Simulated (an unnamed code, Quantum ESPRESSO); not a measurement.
An unnamed-code input for a self-consistent single point of a (100) slab of Pt (cut from a parent of space group no. 225; 6 atoms in the cell) (DFT, PBE, plane waves, PAW files):

Unnamed-code input:
```yaml
# Pt
crystal:
  lattice:
    - [2.816668, 0.000000, 0.000000]
    - [-2.816668, 2.816668, 0.000000]
    - [0.000000, 0.000000, 25.857900]
  atoms:
    - { symbol: Pt, position: [0.000000, 0.000000, 0.385631] }
    - { symbol: Pt, position: [0.000000, 0.500000, 0.309383] }
    - { symbol: Pt, position: [0.000000, 0.000000, 0.538122] }
    - { symbol: Pt, position: [0.000000, 0.500000, 0.461874] }
    - { symbol: Pt, position: [0.000000, 0.000000, 0.690617] }
    - { symbol: Pt, position: [0.000000, 0.500000, 0.614369] }
kpoints:
  mp_grid:
    grid: [9, 9, 1]
hamiltonian:
  xc: pbe
  pseudopotentials:
    paw: { folder: ./paw }
    kind: paw
scf:
  occupations:
    method: fermi_dirac
    width: 0.1
output:
  forces: true
  eigenvalues: true
  stress: true
```

Q: Translate this input to Quantum ESPRESSO.

A: One input that does it (others would too):

```fortran
&control
  calculation = 'scf',
  prefix = 'Pt',
  outdir = './out',
  pseudo_dir = './',
  verbosity = 'high',
  tprnfor = .true.,
  tstress = .true.,
/
&system
  ibrav = 0,
  nat = 6,
  ntyp = 1,
  ecutwfc = 45,
  ecutrho = 450,
  occupations = 'smearing',
  smearing = 'fermi-dirac',
  degauss = 0.0073499,
/
&electrons
  conv_thr = 1e-10,
  mixing_beta = 0.4,
  mixing_mode = 'local-TF',
/
ATOMIC_SPECIES
Pt   195.0840  Pt.pbe-n-kjpaw_psl.1.0.0.UPF
CELL_PARAMETERS angstrom
   2.8166680000     0.0000000000     0.0000000000
  -2.8166680000     2.8166680000     0.0000000000
   0.0000000000     0.0000000000    25.8579000000
ATOMIC_POSITIONS angstrom
Pt    0.0000000000    0.0000000000    9.9716078349
Pt   -1.4083340000    1.4083340000    7.9999946757
Pt    0.0000000000    0.0000000000   13.9147048638
Pt   -1.4083340000    1.4083340000   11.9430917046
Pt    0.0000000000    0.0000000000   17.8579053243
Pt   -1.4083340000    1.4083340000   15.8862921651
K_POINTS automatic
9 9 1  0 0 0
```

Basis, cutoffs, solver keys and any potentials are the target program's own. This input uses DFT, PBE, plane waves, PSlibrary PAW (PBE) pseudopotentials.

The starting cell comes from a database of computed structures (which also holds hypothetical and non-ambient phases and stackings), without a prior relaxation at this level. The slab is cut from that crystal, and its faces are unrelaxed. Its lattice was rescaled in the plane by a random factor within 2.5 % of one.
